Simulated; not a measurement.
Base system: TiB2 (space group P6/mmm, No. 191; a = 3.0320 Å, c = 3.2244 Å). Axes: x lies along a and z along c of the hexagonal cell.

Level of theory: PBE, PAW, cutoff 420 eV, scalar-relativistic without spin-orbit coupling.

Before the change:

```
Item                             Value
-----------------------------  -------
Shortest interatomic distance  1.751 Å
Pressure                       0.0 GPa
```

Modification: tensile biaxial strain of 2.07 % in the plane normal to [001], as in epitaxy on a mismatched substrate; the out-of-plane cell vector and the atoms relax.

### Question
Estimate the effect on the shortest interatomic distance.

### Answer
The shortest interatomic distance increases by 0.036 Å, from 1.751 Å to 1.787 Å.

### Question
What happens to the pressure?

### Answer
The pressure (mean of the normal stresses, compression positive) goes from zero to -8.5 GPa.

Without a gap, meshes like the base's 18×18×14 leave anisotropic stresses uncertain by several tenths of a GPa, and small strain energies with them. Stability against distortions was not tested. The final runs are not spin-polarised.
